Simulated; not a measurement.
Levels about the gap of amorphous Si30N41La (72 atoms in a cell of 848 Å³, 3.05 g/cm³; zone centre alone, so wide bands show as single levels with stretches between that a denser mesh fills), at the geometry that PBE relaxed, where it gives -0.5 GPa on a denser mesh. The participation number counts the atoms over which a state spreads; weights are charges in smoothed Voronoi cells. The levels come from a single point, so bond lengths are those of that geometry. Method of the levels: PBE, scalar-relativistic without spin-orbit coupling. Sampling: the zone centre alone; Fermi-Dirac width 0.02 eV; no spin polarisation.

A CHGNet melt-quench gave the starting glass, which DFT then relaxed. N atoms were pushed apart under 1.9 Å during the dynamics, to hinder bonds among them. The hot cell started wider than the set density and was brought back towards it in steps. It is the lowest in DFT energy of 2 quenches. It is a model cell: composition and starting density were chosen by hand, and all elements were melted together. No dispersion term was used. Its density started from a set value of 3.14 and ended at 3.05 g/cm³. The simulated quench (nominally 450 K/ps over its main leg) is rapid and tends to freeze in more defects than a deposited or slowly cooled glass has. Values belong to this one cell and scatter from quench to quench. Volume and shape were free in the relaxation. Stress components on the final sampling reach 3.6 GPa. Cycles of charging lowered its energy after that relaxation.

```tsv
E - E(highest filled), eV	filling	participation number	largest on	weight N	weight La	weight Si
-0.77	filled	21.9	N, 3 neighbours	0.88	0.01	0.11
-0.64	filled	17.1	N, 3 neighbours	0.87	0.02	0.11
-0.56	filled	18.2	N, 3 neighbours	0.88	0.01	0.11
-0.40	filled	15.9	N, 3 neighbours	0.89	0.01	0.10
-0.35	filled	10.1	N, 3 neighbours	0.89	0.01	0.10
-0.17	filled	15.4	N, 3 neighbours	0.89	0.01	0.09
0.00	filled	15.7	N, 3 neighbours	0.90	0.01	0.09
2.71	empty	36.3	La, 5 neighbours	0.51	0.09	0.39
3.35	empty	6.4	La, 5 neighbours	0.33	0.38	0.30
3.43	empty	15.9	La, 5 neighbours	0.36	0.21	0.42
3.53	empty	3.5	La, 5 neighbours	0.25	0.53	0.22
3.61	empty	10.5	La, 5 neighbours	0.34	0.29	0.37
3.65	empty	2.0	La, 5 neighbours	0.17	0.70	0.13
3.73	empty	2.3	La, 5 neighbours	0.18	0.65	0.16
```

Most localised among these is the empty level at +3.65 eV, on a La atom, which has 5 neighbours (N 2.30 Å, N 2.38 Å, N 2.39 Å, N 2.77 Å, N 2.98 Å).
